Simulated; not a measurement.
Consider ZnS in the zinc blende structure (space group F-43m, No. 216; a = 5.357 Å).

Now apply this change: Se takes the place of S on all its sites, then cell and atoms are relaxed.

Levels (PAW): PBEsol (420 eV, no SOC); r2SCAN (500 eV, no spin-orbit coupling); HSE06 (420 eV, no spin-orbit coupling); PBEsol+SOC (420 eV, with spin-orbit coupling); HSE06+SOC (420 eV, with spin-orbit coupling).

One geometry, relaxed with PBEsol, under each level:

Notes on the quantities. electron mass: principal values; hole mass: degenerate bands, along [100].

The valence-band top lists the three highest levels at Γ (Kramers pairs under SOC), from the VBM.

| level | band gap | lowest conduction level above the VBM at special points | valence-band top at Γ | electron mass | hole mass | pressure |
|---|---|---|---|---|---|---|
| PBEsol | 1.24 eV | Γ 1.24 eV; L 2.48 eV; X 2.80 eV; K 3.46 eV | 0.00, 0.00, 0.00 eV | 0.091 mₑ | 0.096, 0.58, 0.58 mₑ | 0.00 GPa |
| r2SCAN | 1.94 eV | Γ 1.94 eV; L 3.09 eV; X 3.30 eV; K 3.98 eV | – | 0.13 mₑ | 0.14, 0.58, 0.58 mₑ | 1.15 GPa |
| HSE06 | 2.50 eV | Γ 2.50 eV; L 3.69 eV; X 3.81 eV | – | – | – | – |
| PBEsol+SOC | 1.11 eV | Γ 1.11 eV; L 2.35 eV; X 2.68 eV; K 3.33 eV | 0.00, 0.00, -0.39 eV | 0.090 mₑ | 0.12, 0.56 mₑ | 0.00 GPa |
| HSE06+SOC | 2.35 eV | Γ 2.35 eV; L 3.54 eV; X 3.66 eV | 0.00, 0.00, -0.43 eV | – | – | – |

Higher levels are single points at the geometry relaxed with the first level. HSE06 gaps are upper bounds (no full band path). Differences between runs with and without spin-orbit coupling are approximate. Masses are band curvatures over ±0.01 Å⁻¹ around the edge. Swap products start from the parent's structure and symmetry; they can be hypothetical, and stability was not tested.
